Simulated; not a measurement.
Band offsets of MgSe less AlAs at a (110) junction, both in the zinc blende type (MgSe held in this type, which need not be the stable form) on the lattice of AlAs, plain interfaces, from a 7/7 superlattice relaxed at PBE. Every level ran on that geometry; hybrids on coarser meshes.

Levels used, each named beside its values: PBE (plane waves to 420 eV, PAW); HSE06 (plane waves to 420 eV, PAW). Geometries and values that name no level are of the first. No spin–orbit coupling; PBE gaps are too small against experiment. Its k-point mesh 6×4×1, Fermi–Dirac width 0.01 eV. HSE06 ran on meshes of its own (5×4×5, 4×3×1); its edges and gaps are taken over the mesh and over extra points off it, mostly where PBE has its edges.

| level | valence offset (eV) | conduction offset (eV) | alignment |
|---|---|---|---|
| PBE | -1.12 | – | – |
| HSE06 edges, PBE line-up | [?] | [?] | [?] |
| HSE06 | [?] | [?] | – |

### Question
Complete the blanks.

### Answer

- HSE06 edges, PBE line-up, valence offset (eV): -1.32
- HSE06 edges, PBE line-up, conduction offset (eV): -0.09
- HSE06 edges, PBE line-up, alignment: type II
- HSE06, valence offset (eV): -1.33
- HSE06, conduction offset (eV): -0.09

Against the last row, PBE's valence offset differs by +0.21 eV (PBE less that row).
